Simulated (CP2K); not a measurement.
Input and output of a self-consistent single point for TiPt (Pm-3m, 6 atoms in the cell) (CP2K).

Level of theory: PBEsol, GPW, DZVP-MOLOPT-SR-GTH basis, GTH-PBE potentials (GTH_POTENTIALS) run with CP2K 2026.2.

The change in words: 3 x 1 x 1 supercell, mesh divided and rounded up; ADDED_MOS: 6 → 15; KPOINTS/SCHEME: MONKHORST-PACK 8 8 8 → MONKHORST-PACK 3 8 8. Reference geometry:
```yaml
crystal:
  lattice:
    - [3.21339, 0.00000, 0.00000]
    - [0.00000, 3.21339, 0.00000]
    - [0.00000, 0.00000, 3.21339]
  atoms:
    - { symbol: Pt, position: [0.00000, 0.00000, 0.00000] }
    - { symbol: Ti, position: [0.50000, 0.50000, 0.50000] }
```

Reference input (self-consistent single point, DFT PBEsol, GPW, DZVP-MOLOPT-SR-GTH basis, GTH-PBE potentials (GTH_POTENTIALS)): CUTOFF = 600 Ry; REL_CUTOFF = 50 Ry; SMEAR/METHOD = MARZARI_VANDERBILT; SIGMA = 0.1 eV; KPOINTS/SCHEME = MONKHORST-PACK 8 8 8; GAMMA_CENTERED = T; XC_FUNCTIONAL = PBE:PBESOL; Pt/BASIS_SET = DZVP-MOLOPT-SR-GTH; Pt/POTENTIAL = GTH-PBE-q18; Ti/BASIS_SET = DZVP-MOLOPT-SR-GTH; Ti/POTENTIAL = GTH-PBE-q12; METHOD = GPW. This run's input differs from it in these lines:

```diff
@@ -24,3 +24,3 @@
       MAX_SCF 100
-      ADDED_MOS 6
+      ADDED_MOS 15
       &DIAGONALIZATION
@@ -40,3 +40,3 @@
     &KPOINTS
-      SCHEME MONKHORST-PACK 8 8 8
+      SCHEME MONKHORST-PACK 3 8 8
       GAMMA_CENTERED T
@@ -67,3 +67,3 @@
     &CELL
-      A 3.21338600 0.00000000 0.00000000
+      A 9.64015800 0.00000000 0.00000000
       B 0.00000000 3.21338600 0.00000000
@@ -74,3 +74,7 @@
       Pt       0.00000000     0.00000000     0.00000000
-      Ti       1.60669300     1.60669300     1.60669300
+      Pt       3.21338279     0.00000000     0.00000000
+      Pt       6.42677521     0.00000000     0.00000000
+      Ti       1.60669621     1.60669300     1.60669300
+      Ti       4.82007900     1.60669300     1.60669300
+      Ti       8.03346179     1.60669300     1.60669300
     &END COORD
```

Log, with long lists cut:

```
 SCF WAVEFUNCTION OPTIMIZATION

  Step     Update method      Time    Convergence         Total energy    Change
     1 NoMix/Diag. 0.30E+00      -     1.79868074      -536.4270164521 -5.36E+02
     2 Broy./Diag. 0.30E+00      -     0.21058333      -541.9993351603 -5.57E+00
     3 Broy./Diag. 0.30E+00      -     0.06036724      -538.4543676220  3.54E+00
     4 Broy./Diag. 0.30E+00      -     0.05112961      -536.2050035211  2.25E+00
     5 Broy./Diag. 0.30E+00      -     0.01457731      -534.5703985776  1.63E+00
     6 Broy./Diag. 0.30E+00      -     0.00792426      -534.6842262613 -1.14E-01
   [... 4 lines left out ...]
    11 Broy./Diag. 0.30E+00      -     0.00000859      -534.6852165633 -4.56E-04
    12 Broy./Diag. 0.30E+00      -     0.00000400      -534.6852612138 -4.47E-05
    13 Broy./Diag. 0.30E+00      -     0.00000115      -534.6853549053 -9.37E-05
    14 Broy./Diag. 0.30E+00      -     0.00000034      -534.6853497786  5.13E-06
  *** SCF run converged in    14 steps ***

  Overlap energy of the core charge distribution:               0.00000000000006
  Self energy of the core charge distribution:               -869.08951217240701
  Core Hamiltonian energy:                                    201.96316354459938
  Hartree energy:                                             188.71228061022089
  Exchange-correlation energy:                                -56.27146578900197
  Smearing free energy correction:                              0.00018402929857
  Fermi energy:                                                 0.48462629960108

  Total energy:                                              -534.68534977863419

 ENERGY| Total FORCE_EVAL ( QS ) energy [hartree]           -534.685352928695806

 FORCES| Atomic forces [hartree/bohr]
   [... lines left out ...]

 STRESS| Analytical stress tensor [bar]
 STRESS|                        x                   y                   z
 STRESS|      x       -1.28750831752E+05   2.26450964961E-05   2.26500168706E-05
 STRESS|      y        2.26450964961E-05  -1.13144922788E+05   6.79873222862E-05
 STRESS|      z        2.26500168706E-05   6.79873222862E-05  -1.13144922788E+05
 STRESS| 1/3 Trace                                            -1.18346892443E+05
```

The run converged in 14 iterations. Against the reference run the free energy drops by 4.0 meV/atom and the pressure stays at -11.83 GPa. The crystal itself is unchanged: the drop comes from the k-mesh, which after rounding up no longer matches the reference mesh and samples x more finely than y and z. The same mismatch makes the xx stress differ from yy and zz, which cubic symmetry would keep equal.

The starting cell comes from a database of published, mostly measured structures (it also holds non-ambient and calculated ones), without a prior relaxation at this level. Its lattice was rescaled by a random factor within 2.5 % of one. Spin polarisation is off. Values carry the incompleteness of an atom-centred basis. The potentials were made for another functional than the one used. With a pressure of about -12 GPa the cell is away from its equilibrium volume at this level.

Cost on one core of a shared machine: roughly 2 min.
